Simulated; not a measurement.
Results of G0W0@PBEsol (hard PAW, contour deformation) for LiSiN (model structure, started from the NaSnP type, P6₃mc, No. 186, 6 atoms in the cell).

The same calculation (at the PBEsol cell, 10.556 Å³/atom) with different numerical settings; throughout: response cutoff 100 eV, empty bands 264:

```json
[
 {"run": "1", "k mesh": "6×6×2", "quasiparticle gap on the mesh (eV)": "1.673", "quasiparticle gap at Γ (eV)": "5.839", "rough time": "6 core-min"},
 {"run": "2", "k mesh": "9×9×2", "quasiparticle gap on the mesh (eV)": "1.850", "quasiparticle gap at Γ (eV)": "5.880", "rough time": "30 core-min"},
 {"run": "3", "k mesh": "12×12×2", "quasiparticle gap on the mesh (eV)": "1.698", "quasiparticle gap at Γ (eV)": "5.888", "rough time": "80 core-min"}
]
```

In the column quasiparticle gap at Γ (eV) the first row differs from the last by -0.049 and the next to last by -0.008.

The gap on the mesh is larger at 9×9×2 because this odd mesh misses the conduction-band minimum at M (0, 1/2, 0), which the two even meshes contain.

The last row is no converged limit: other settings stay fixed.

A model structure was made by putting elements into a prototype or built by hand; it is no filed structure, need not be a known phase, and can be a saddle point held by its symmetry.
